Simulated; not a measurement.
Consider the reaction energy. Reaction: V3Si (A15 (Cr3Si type)) + 5 Si (diamond) → 3 VSi2 (P6₂22). The sign is products less reactants.

VSi2 (P6₂22), 9 atoms in the cell; spin state with PBE: no moments, k-point mesh 12×12×6 on the run's own vectors.
VSi$_{2}$ is taken in the hexagonal space group P6₂22 (No. 180), Pearson symbol hP9. Cell: a = 4.5649 Å, b = 4.5649 Å, c = 6.3683 Å, α = 90.00°, β = 90.00°, γ = 120.00°. V on 3d is surrounded by 10 Si at 2.507–2.666 Å and 4 V at 3.117 Å. Si on 6j has 5 Si at 2.483–2.666 Å and 5 V at 2.507–2.666 Å. (Neighbours: up to the widest gap in distance over summed covalent radii, below 1.35, at either atom; cation-cation and far metal-metal contacts left out.)

V3Si (A15 (Cr3Si type), Pm-3n), 8 atoms in the cell; spin state with PBE: no moments, k-point mesh 10×10×10 on the run's own vectors.
```cif
data_Si2V6
_chemical_formula_sum 'V6 Si2'
_space_group_name_H-M_alt 'P 1'
_space_group_IT_number 1
_cell_length_a 4.70213
_cell_length_b 4.70213
_cell_length_c 4.70213
_cell_angle_alpha 90.000
_cell_angle_beta 90.000
_cell_angle_gamma 90.000
loop_
_space_group_symop_operation_xyz
  'x, y, z'
loop_
_atom_site_label
_atom_site_type_symbol
_atom_site_fract_x
_atom_site_fract_y
_atom_site_fract_z
_atom_site_occupancy
V1 V 0.25000 0.00000 0.50000 1
V2 V 0.75000 0.00000 0.50000 1
V3 V 0.50000 0.75000 0.00000 1
V4 V 0.50000 0.25000 0.00000 1
V5 V 0.00000 0.50000 0.75000 1
V6 V 0.00000 0.50000 0.25000 1
Si1 Si 0.00000 0.00000 0.00000 1
Si2 Si 0.50000 0.50000 0.50000 1
```

Si (diamond, Fd-3m), 2 atoms in the cell, k-point mesh 10×10×10 on the run's own vectors. Conventional cell: a = 5.4700 Å, b = 5.4700 Å, c = 5.4700 Å, α = 90.00°, β = 90.00°, γ = 90.00°.

All numbers come from an electronic-structure code, plane waves with PAW, the program's default PAW set, cutoff 420 eV. The structures are at rest with PBE. Neutral cells; Fermi-Dirac smearing of at most 0.10 eV in the solids, energies taken to zero width. A dispersion term (D3(BJ), or D4 for r2SCAN) was computed beside these levels and is taken off wherever the name lacks it. No zero-point or thermal terms. Cells are local rest points, mostly with their start's symmetry.

Q: What is the computed value (PBE)?

A: -2.48 eV, for V3Si (A15 (Cr3Si type)) + 5 Si (diamond) → 3 VSi2 (P6₂22).
